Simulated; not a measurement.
Take SnS2 in the CdI2 type structure (space group P-3m1, No. 164; a = 3.6261 Å, c = 5.5729 Å; layered, stacked along the Cartesian z axis) as the base.

One thing is altered: a free-standing slab of 3 layers (9 atoms, 3 a layer) is cut normal to the stacking axis, with 15 Å of vacuum and the in-plane cell relaxed.

Levels (PAW): PBEsol-D3(BJ) (420 eV, scalar-relativistic without spin-orbit coupling); r2SCAN (500 eV, no spin-orbit coupling); HSE06 (420 eV, scalar-relativistic without spin-orbit coupling).

One geometry, relaxed with PBEsol-D3(BJ), under each level:

```json
[
 {"level": "PBEsol-D3(BJ)", "band gap": "1.31 eV", "lowest conduction level above the VBM at special points": "M 1.32 eV; K 1.81 eV; Γ 1.99 eV"},
 {"level": "r2SCAN", "band gap": "1.71 eV", "lowest conduction level above the VBM at special points": "M 1.73 eV; K 2.21 eV; Γ 2.56 eV"},
 {"level": "HSE06", "band gap": "(withheld)", "lowest conduction level above the VBM at special points": "(withheld)"}
]
```

Give the withheld HSE06 results.


- HSE06, band gap: 2.23 eV
- HSE06, lowest conduction level above the VBM at special points: M 2.25 eV; K 2.79 eV; Γ 3.03 eV

Single points use the geometry relaxed with PBEsol-D3(BJ). The hybrid gap comes from the SCF mesh plus the semilocal run's edge points and a few special points and is an upper bound. Stability against distortions was not tested.
